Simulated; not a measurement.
A calculation on Mo₂N (I4₁/amd, No. 141, 6 atoms in the cell; start mp-27953) returned lattice constant a 4.191 Å, lattice parameter c 7.909 Å, cohesive energy 7.89 eV/atom.

Task: Which level of theory produced these numbers?
A) PBE
B) r²SCAN+rVV10
C) PBE-D3(BJ)
D) LDA

Result: D, LDA

The others give: PBE 4.254 Å, 8.028 Å, 6.24 eV/atom; PBE-D3(BJ) 4.225 Å, 7.932 Å, 6.79 eV/atom; r²SCAN+rVV10 4.247 Å, 7.906 Å, 5.97 eV/atom.

Unless a cell is named, each level is at its own relaxed cell (LDA 11.58, PBE 12.10, PBE-D3(BJ) 11.80, r²SCAN+rVV10 11.89 Å³/atom).

The crystal itself was run without spin with PBE, PBE-D3(BJ), r²SCAN+rVV10, LDA; a magnetic state was not tried in these runs.

Caveats: the relaxation could not lower the start's symmetry, so the cell can be a saddle point above a distorted one (PBE, PBE-D3(BJ), r²SCAN+rVV10, LDA). The program's density-functional and Hartree–Fock values are scalar-relativistic unless marked +SOC, with PAW data made under PBE.

A start named mp-… is a Materials Project structure, which need not be a measured phase.
